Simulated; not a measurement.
## Response to strain in GaSe

The reference is GaSe in the beta-GaS type structure (space group P6_3/mmc, No. 194; a = 3.7530 Å, c = 16.1176 Å; layered, stacked along the Cartesian z axis). Axes: x lies along a and z along c of the hexagonal cell.

Strains are applied to the cell and any free atomic positions relax; under biaxial strain the out-of-plane vector relaxes too.

Levels (PAW, earlier PAW set): r2SCAN+rVV10 (500 eV, no SOC); HSE06 (420 eV, no spin-orbit coupling).

Band gaps by level, all at the geometries relaxed with r2SCAN+rVV10:

```tsv
case	r2SCAN+rVV10	HSE06
base	1.47 eV	1.89 eV
biaxial strain +1.47 %, plane normal [001], relaxed out of plane	1.11 eV	1.52 eV
biaxial strain +4.43 %, plane normal [001], relaxed out of plane	0.46 eV	0.84 eV
biaxial strain +4.59 %, plane normal [001], relaxed out of plane	0.43 eV	0.81 eV
```

Single points use the geometry relaxed with r2SCAN+rVV10. Whether these cells are dynamically stable was not tested.
